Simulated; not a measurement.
The reference is AlP in the zinc blende structure (space group F-43m, No. 216; a = 5.471 Å).

It is then changed as follows: every Al is replaced by In, then cell and atoms are relaxed.

Levels (PAW): PBEsol (420 eV, no spin-orbit coupling); r2SCAN (500 eV, no spin-orbit coupling).

The geometry is relaxed with PBEsol.

PBEsol width of the top valence band: 2.92 eV
PBEsol band gap: 0.57 eV
PBEsol electron mass: 0.046 mₑ (at Γ)
PBEsol hole mass: 0.045, 0.43, 0.43 mₑ (at Γ)

Predict the width of the top valence band, band gap, electron mass and hole mass from r2SCAN.

The width of the top valence band grows by 0.04 eV, from 2.92 eV to 2.96 eV; the band gap increases by 0.54 eV, from 0.57 eV to 1.11 eV; the electron mass changes from 0.046 mₑ (at Γ) to 0.079 mₑ (at Γ); the hole mass (degenerate bands, along [100]) changes from 0.045, 0.43, 0.43 mₑ (at Γ) to 0.078, 0.43, 0.43 mₑ (at Γ).

Single points use the geometry relaxed with PBEsol. Effective masses come from finite differences of ±0.01 Å⁻¹. Stability against distortions was not tested.
